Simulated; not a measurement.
Start of a relaxation of MoSSe on MoSSe on MoSSe on MoSSe on MoSSe (MoSSe trigonal-prismatic (1H); facing S atop Se, which symmetry holds and which is mostly a maximum against sliding):

```yaml
crystal:
  lattice:
    - [3.21714, 0.00000, 0.00000]
    - [-1.60857, 2.78612, 0.00000]
    - [0.00000, 0.00000, 46.65000]
  atoms:
    - { symbol: S, position: [0.66667, 0.33333, 0.19293] }
    - { symbol: Mo, position: [0.33333, 0.66667, 0.22572] }
    - { symbol: Se, position: [0.66667, 0.33333, 0.26259] }
    - { symbol: S, position: [0.66667, 0.33333, 0.32905] }
    - { symbol: Mo, position: [0.33333, 0.66667, 0.36184] }
    - { symbol: Se, position: [0.66667, 0.33333, 0.39871] }
    - { symbol: S, position: [0.66667, 0.33333, 0.46517] }
    - { symbol: Mo, position: [0.33333, 0.66667, 0.49796] }
    - { symbol: Se, position: [0.66667, 0.33333, 0.53483] }
    - { symbol: S, position: [0.66667, 0.33333, 0.60129] }
    - { symbol: Mo, position: [0.33333, 0.66667, 0.63408] }
    - { symbol: Se, position: [0.66667, 0.33333, 0.67095] }
    - { symbol: S, position: [0.66667, 0.33333, 0.73741] }
    - { symbol: Mo, position: [0.33333, 0.66667, 0.77020] }
    - { symbol: Se, position: [0.66667, 0.33333, 0.80707] }
```

These are PBE+D3(BJ) (plane waves to 420 eV, PAW) values and carry that method's errors. No spin–orbit coupling; the runs are not spin-polarised. Its k-point mesh 12×12×1, Fermi–Dirac width 0.01 eV. A dipole correction is on.

Held fixed: the whole cell; free forces relaxed under 0.012 eV/Å.

Q: What does it relax into, and how much energy is released?

A: The energy falls by 0.339 eV, and the end has space group P3m1, which the start had and the run cannot lower; the largest move of an atom within the cell is 0.920 Å (Se3).

```yaml
crystal:
  lattice:
    - [3.21714, 0.00000, 0.00000]
    - [-1.60857, 2.78612, 0.00000]
    - [0.00000, 0.00000, 46.65000]
  atoms:
    - { symbol: S, position: [0.66667, 0.33333, 0.17341] }
    - { symbol: Mo, position: [0.33333, 0.66667, 0.20625] }
    - { symbol: Se, position: [0.66667, 0.33333, 0.24287] }
    - { symbol: S, position: [0.66667, 0.33333, 0.31935] }
    - { symbol: Mo, position: [0.33333, 0.66667, 0.35215] }
    - { symbol: Se, position: [0.66667, 0.33333, 0.38879] }
    - { symbol: S, position: [0.66667, 0.33333, 0.46523] }
    - { symbol: Mo, position: [0.33333, 0.66667, 0.49803] }
    - { symbol: Se, position: [0.66667, 0.33333, 0.53466] }
    - { symbol: S, position: [0.66667, 0.33333, 0.61110] }
    - { symbol: Mo, position: [0.33333, 0.66667, 0.64390] }
    - { symbol: Se, position: [0.66667, 0.33333, 0.68054] }
    - { symbol: S, position: [0.66667, 0.33333, 0.75709] }
    - { symbol: Mo, position: [0.33333, 0.66667, 0.78990] }
    - { symbol: Se, position: [0.66667, 0.33333, 0.82655] }
```
